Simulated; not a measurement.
Effect of Ge → Te on hypothetical rock salt WGe

The reference is WGe in the rock salt structure (space group Fm-3m, No. 225; a = 5.098 Å; a hypothetical phase, not in the database extracts checked).

Modification: full substitution Ge → Te; the structure is relaxed again.

Computed with PBEsol (plane waves to 420 eV, PAW, spin-orbit coupling left out). Settings: 15×15×15 k-points, 0.05 eV Fermi–Dirac smearing, for the changed cell.

```
quantity                                  base          changed        shift
-----------------------------  ---------------  ---------------  -----------
volume per atom                       16.56 Å³         21.05 Å³     +4.49 Å³
density                            12.86 g/cm³      12.28 g/cm³  -0.58 g/cm³
lattice parameter a                    5.098 Å          5.522 Å     +0.424 Å
space group                    Fm-3m (No. 225)  Fm-3m (No. 225)            –
shortest interatomic distance          2.549 Å          2.761 Å     +0.212 Å
band gap                                  zero             zero            –
```

Final structure:

```
CELL_PARAMETERS angstrom
      0.00000     2.76106     2.76106
      2.76106     0.00000     2.76106
      2.76106     2.76106     0.00000
ATOMIC_POSITIONS crystal
  Te 0.00000 0.00000 0.00000
  W  0.50000 0.50000 0.50000
```

Stability against distortions was not tested. As relaxed here, WTe is a hypothetical phase, not in the database extracts checked. The final runs are not spin-polarised. WTe and WGe have a high density of states at the Fermi level and may be magnetic at this level.

The program is a first-principles code.
